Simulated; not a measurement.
Take an 8-atom supercell of Cu in the fcc (Cu type) structure (space group Fm-3m, No. 225; a = 3.629 Å) at its relaxed geometry as the base.

(Cell as relaxed with PBE.)

Levels (PAW, earlier PAW set): PBE (420 eV, no spin-orbit coupling); PBEsol (420 eV, no SOC).

Each level relaxes its own structure.

It is then changed as follows: one Cu atom is added in an open site, starting 1.81 Å from the nearest host atom, atoms relaxed at fixed cell, starting from a slightly rattled geometry.

```tsv
quantity	PBE	PBEsol
final site of the added atom	14 Cu at 2.06–3.14 Å	[?]
pressure	48.5 GPa	[?]
largest displacement of a host atom from its site in the perfect cell	0.50 Å	[?]
```

Question: What does PBEsol give?

Answer: 
- final site of the added atom, PBEsol: 14 Cu at 2.02–3.09 Å
- pressure, PBEsol: 56.7 GPa
- largest displacement of a host atom from its site in the perfect cell, PBEsol: 0.49 Å

They disagree on the final site of the added atom; PBE's pressure lies 8.2 GPa below PBEsol's. Neither level is exact; PBEsol is the comparison here, not a measurement.

In so small a cell the defect repeats every few ångströms: this is an ordered compound, not a dilute defect. All final runs are without spin polarisation.
